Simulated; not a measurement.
PbTiO3: response to strain

Consider PbTiO$_{3}$ (space group P4mm, No. 99; a = 3.8419 Å, c = 4.4871 Å). Axes: x, y, z lie along a, b, c of the conventional cell.

Strains are applied to the cell and any free atomic positions relax; under biaxial strain the out-of-plane vector relaxes too; under stress the whole cell relaxes.

The values are results of DFT with r2SCAN, PAW potentials and a 500 eV plane-wave cutoff, scalar-relativistic without spin-orbit coupling, not measurements.

Candidates:
(a) biaxial strain −0.61 %, plane normal [001], relaxed out of plane
(b) strain tensor (xx, yy, zz, yz, xz, xy) = (−1.89, −0.49, −0.04, +1.06, −1.21, −0.78) %
(c) uniaxial stress, 8 GPa tension along x
(d) isotropic strain −0.83 %

Base values:

Smallest direct gap: 3.16 eV

**Question.** Order them by smallest direct gap, lowest first.

**Answer.** (c) uniaxial stress, 8 GPa tension along x (2.41 eV), (d) isotropic strain −0.83 % (3.14 eV), (b) strain tensor (xx, yy, zz, yz, xz, xy) = (−1.89, −0.49, −0.04, +1.06, −1.21, −0.78) % (3.24 eV), (a) biaxial strain −0.61 %, plane normal [001], relaxed out of plane (3.29 eV)

With Pb present, leaving out spin-orbit coupling can change the band edges. Beyond what the load breaks, stability against distortions was not tested. All final runs are without spin polarisation.
